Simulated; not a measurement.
# Migration barriers: La-vacancy pair in monoclinic ZrO2, charge state -5

Defect migration in monoclinic ZrO2: La-vacancy pair (La on one host Zr site, one Zr site vacant), charge state -5. The numbers are results of PBE, PAW (plane waves to 420 eV), not measurements.

Cell of 96 host sites held at the relaxed PBE lattice; the Γ point alone; Fermi-Dirac width 0.01 eV, spin-restricted; finite-size errors left in. Static, classical nuclei. Spin-orbit coupling is left out. The charge state is imposed; whether it is stable for some Fermi level was not computed. Forms of the defect that were not tried may lie lower.

Barriers: single points on a 2×2×2 k-point mesh shifted by half a step at the bands' geometries.

```csv
Route,Start site over the lowest site run (eV),Hop (Å),Forward barrier (eV),Backward barrier (eV),Neighbours at the start,Neighbours at the saddle,Saddle order,"Forward, on the band's own sampling (eV)"
direct exchange of La with the vacancy (La-vacancy distance between ideal sites 3.45 Å throughout) (strongly reconstructed ends),0.42,3.17,1.13,1.11,"O at 2.28, O at 2.30, O at 2.31, O at 2.37, O at 2.43, O at 2.45, O at 2.49 Å","O at 2.16, 2 O at 2.24, O at 2.67 Å",not checked,1.13
```

Paths come from nudged elastic bands with a climbing image.   A further band (direct exchange of La with the vacancy (La-vacancy distance between ideal sites 3.37 Å throughout), 2.46 Å) gave 0.60 eV forward on its own sampling, 0.60 eV above the lowest site run. Both of its ends are equivalent forms of that lowest site, so its backward barrier is the same; the order of its saddle was not checked.
